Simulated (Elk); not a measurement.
# Elk run on AlB2 (P6/mmm, 3 atoms in the cell): self-consistent single point

Method of the run: PBE, all-electron FP-LAPW, Elk's shipped species files, default APW+lo basis run with Elk 10.2.4.

Input as run:

```
tasks
  0

xctype
  20

rgkmax
  7.0

rmtscf
  0.85

stype
  0

swidth
  0.00499791

scale
  5.729599923

avec
    0.5000000000   -0.8660254038    0.0000000000
    0.5000000000    0.8660254038    0.0000000000
    0.0000000000    0.0000000000    1.0830562259

atoms
  2   : nspecies
  'Al.in'   : spfname
  1   : natoms; atposl, bfcmt below
  0.0000000000  0.0000000000  0.0000000000    0.0 0.0 0.0
  'B.in'   : spfname
  2   : natoms; atposl, bfcmt below
  0.3333333333  0.6666666667  0.5000000000    0.0 0.0 0.0
  0.6666666667  0.3333333333  0.5000000000    0.0 0.0 0.0

ngridk
  16 16 13
```

Output (repeated stretches shortened):

```
│ Elk code version 10.2.4 │

All units are atomic (Hartree, Bohr, etc.)

│ Ground-state run starting from atomic densities │

Lattice vectors :
   2.864799962      -4.961979087       0.000000000
   2.864799962       4.961979087       0.000000000
   0.000000000       0.000000000       6.205478869

Unit cell volume      :    176.4227260
Brillouin zone volume :    1.405999210

Muffin-tin inner radius fraction :   0.1000000000E-01

Nuclei treated as point charges

Species :    1 (Al)
 parameters loaded from : Al.in
 name : aluminium
 nuclear charge    :   -13.00000000
 electronic charge :    13.00000000
 atomic mass :    49184.33492
 muffin-tin radius :    1.870000000
 number of radial points in muffin-tin :    397
 atomic positions (lattice), magnetic fields (Cartesian) :
   1 :   0.00000000  0.00000000  0.00000000    0.00000000  0.00000000  0.00000000

Species :    2 (B)
 parameters loaded from : B.in
 name : boron
 nuclear charge    :   -5.000000000
 electronic charge :    5.000000000
 atomic mass :    19707.24741
 muffin-tin radius :    1.530000000
 number of radial points in muffin-tin :    297
 atomic positions (lattice), magnetic fields (Cartesian) :
   1 :   0.33333333 -0.33333333  0.50000000    0.00000000  0.00000000  0.00000000
   2 :  -0.33333333  0.33333333  0.50000000    0.00000000  0.00000000  0.00000000

Total number of atoms per unit cell :    3

Spin treatment :
 spin-unpolarised

Number of Bravais lattice symmetries :   24
Number of crystal symmetries         :   24
Crystal has inversion symmetry
Real symmetric eigensolver will be used

k-point grid :     16    16    13
k-point offset :    0.000000000       0.000000000       0.000000000
k-point set is reduced with full crystal symmetry group
Total number of k-points :      210

Muffin-tin radius times maximum |G+k| :    7.000000000
 using average radius
Maximum |G+k| for APW functions       :    4.259634888
Maximum (1/2)|G+k|²                   :    9.072244691
Maximum |G| for potential and density :    12.00000000
 potential will be trimmed for |G| > 2 gkmax
Constant for pseudocharge density :    6
Radial integration step length :    4

G-vector grid sizes :     24    24    24
Number of G-vectors :     5099

Maximum angular momentum used for
 APW functions                      :    8
 outer part of muffin-tin           :    6
 inner part of muffin-tin           :    1

Total nuclear charge    :   -23.00000000
Total core charge       :    8.000000000
Total valence charge    :    15.00000000
Total excess charge     :    0.000000000
Total electronic charge :    23.00000000

Effective Wigner radius, rₛ :    1.223430663

Number of empty states         :   12
Total number of valence states :   20
Total number of core states    :    8

Total number of local-orbitals :   15

Exchange-correlation functional :     20     0     0
 Perdew-Burke-Ernzerhof, Phys. Rev. Lett. 77, 3865 (1996)
 gradient requirement :    1
 generalised gradient approximation (GGA)

Smearing type :    0
 Gaussian
Smearing width :   0.4997910000E-02
Effective electronic temperature (K) :    1578.215154

Mixing type :    3
 Broyden mixing, J. Phys. A: Math. Gen. 17, L317 (1984)

Kohn-Sham potential initialised from atomic data

│ Self-consistent loop started │
│ Loop number : 1 │
 total energy                :     -292.807240989
│ Loop number : 2 │
 total energy                :     -292.810950737
RMS change in Kohn-Sham potential (target) :    6.322526547     (  0.1000000000E-05)
Absolute change in total energy (target)   :   0.3709748324E-02 (  0.1000000000E-03)
│ Loop number : 3 │
 total energy                :     -292.738271539
RMS change in Kohn-Sham potential (target) :    4.018216609     (  0.1000000000E-05)
Absolute change in total energy (target)   :   0.7175176098E-01 (  0.1000000000E-03)
│ Loop number : 4 │
 total energy                :     -292.659821870
RMS change in Kohn-Sham potential (target) :    1.520334330     (  0.1000000000E-05)
Absolute change in total energy (target)   :   0.9638760944E-01 (  0.1000000000E-03)
│ Loop number : 5 │
 total energy                :     -292.621440509
RMS change in Kohn-Sham potential (target) :   0.3750376981     (  0.1000000000E-05)
Absolute change in total energy (target)   :   0.6247826335E-01 (  0.1000000000E-03)
│ Loop number : 6 │
 total energy                :     -292.604184831
RMS change in Kohn-Sham potential (target) :   0.5749758143E-01 (  0.1000000000E-05)
Absolute change in total energy (target)   :   0.3287524365E-01 (  0.1000000000E-03)
│ Loop number : 7 │
 total energy                :     -292.595897821
RMS change in Kohn-Sham potential (target) :   0.1406659986E-01 (  0.1000000000E-05)
Absolute change in total energy (target)   :   0.1650582123E-01 (  0.1000000000E-03)
│ Loop number : 8 │
 total energy                :     -292.589054229
RMS change in Kohn-Sham potential (target) :   0.2991526903E-02 (  0.1000000000E-05)
Absolute change in total energy (target)   :   0.1097004734E-01 (  0.1000000000E-03)
│ Loop number : 9 │
 total energy                :     -292.587097921
RMS change in Kohn-Sham potential (target) :   0.9694393801E-03 (  0.1000000000E-05)
Absolute change in total energy (target)   :   0.4698820076E-02 (  0.1000000000E-03)
│ Loop number : 10 │
 total energy                :     -292.586780967
RMS change in Kohn-Sham potential (target) :   0.4161434983E-03 (  0.1000000000E-05)
Absolute change in total energy (target)   :   0.1491659052E-02 (  0.1000000000E-03)
│ Loop number : 11 │
 total energy                :     -292.586161405
RMS change in Kohn-Sham potential (target) :   0.6331629573E-04 (  0.1000000000E-05)
Absolute change in total energy (target)   :   0.9924760763E-03 (  0.1000000000E-03)
│ Loop number : 12 │
 total energy                :     -292.586159182
RMS change in Kohn-Sham potential (target) :   0.6605741469E-05 (  0.1000000000E-05)
Absolute change in total energy (target)   :   0.2503426198E-03 (  0.1000000000E-03)
│ Loop number : 13 │
 total energy                :     -292.586176311
RMS change in Kohn-Sham potential (target) :   0.2474734356E-05 (  0.1000000000E-05)
Absolute change in total energy (target)   :   0.4545679673E-04 (  0.1000000000E-03)
│ Loop number : 14 │
 total energy                :     -292.586182737
RMS change in Kohn-Sham potential (target) :   0.1197635405E-05 (  0.1000000000E-05)
Absolute change in total energy (target)   :   0.4937789470E-05 (  0.1000000000E-03)
│ Loop number : 15 │
 total energy                :     -292.586181695
RMS change in Kohn-Sham potential (target) :   0.2194011449E-06 (  0.1000000000E-05)
Absolute change in total energy (target)   :   0.2276222176E-05 (  0.1000000000E-03)
Convergence targets achieved

│ Loop number : 16 │

Energies :
 Fermi                       :     0.399748265286
 sum of eigenvalues          :     -151.766396114
 electron kinetic            :      292.633750621
 core electron kinetic       :      224.268813683
 Coulomb                     :     -558.305666900
 Coulomb potential           :     -409.743005682
 nuclear-nuclear             :     -63.4463643299
 electron-nuclear            :     -579.975599457
 Hartree                     :      85.1162968877
 Madelung                    :     -353.434164059
 xc potential                :     -34.6571410527
 exchange                    :     -26.0444811276
 correlation                 :    -0.869783388288
 total energy                :     -292.586180795

Density of states at Fermi energy :    10.43026155
 (states/Hartree/unit cell)

Estimated indirect band gap :   0.2438296225E-02
 from k-point    206 to k-point     75
Estimated direct band gap   :   0.3202603524E-01
 at k-point     60

Charges :
 core                        :    8.000000000
 valence                     :    15.00000000
 interstitial                :    5.458267519
 muffin-tins (core leakage)
  species :    1 (Al)
   atom    1                 :    10.67431595     (  0.2695126375E-02)
  species :    2 (B)
   atom    1                 :    3.433708265     (  0.4419116771E-03)
   atom    2                 :    3.433708265     (  0.4419116771E-03)
 total in muffin-tins        :    17.54173248
 total calculated charge     :    22.99069925
 total charge                :    23.00000000
 error                       :   0.9300751167E-02

│ Self-consistent loop stopped │
```

The run converged in 16 iterations. The count includes the last loop, which Elk runs after its targets are met.

The starting cell has typed, rounded lattice constants, without a prior relaxation at this level. Its lattice was rescaled by a random factor within 2.5 % of one. Values depend on the basis (sphere radii, cutoffs, local orbitals), which need not be converged. The log's line on a gap gives a spacing of levels on this mesh, which the program prints for metals too.

Cost on one core of a shared machine: roughly 90 s.
